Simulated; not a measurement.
**Effect of Hg → Cd on HgTe**

The reference is HgTe in the zinc blende structure (space group F-43m, No. 216; a = 6.510 Å).

Modification: Cd takes the place of Hg on all its sites; the structure is relaxed again.

All numbers come from plane-wave PAW DFT at the PBEsol level (unnamed code 420 eV), no spin-orbit coupling. k-mesh 9×9×9 (Γ-centred); smearing 0.05 eV (Fermi–Dirac).

```yaml
volume_per_atom: 34.16 Å³ (base 34.48 Å³)
density: 5.83 g/cm³ (base 7.90 g/cm³)
lattice_parameter_a: 6.489 Å (base 6.510 Å)
space_group: F-43m (No. 216) (base F-43m (No. 216))
shortest_interatomic_distance: 2.810 Å (base 2.819 Å)
band_gap: 0.65 eV (base zero)
electron_mass: 0.055 mₑ (at Γ)
```

Cost of the whole job for the changed cell (relaxation, final SCF and bands): about 40 core-seconds (a rough figure).

Spin-orbit coupling, missing from the scalar runs, can matter with Hg and Te. Effective masses come from finite differences of ±0.01 Å⁻¹. Whether these cells are dynamically stable was not tested. The final runs are not spin-polarised. The zero gap of HgTe is a property of the material, a semimetal with inverted band order at Γ. The gap of CdTe is underestimated, as is usual for semilocal functionals. The small shrinkage of the lattice from HgTe to CdTe is this level's result: in measurements, CdTe has the slightly larger lattice parameter.
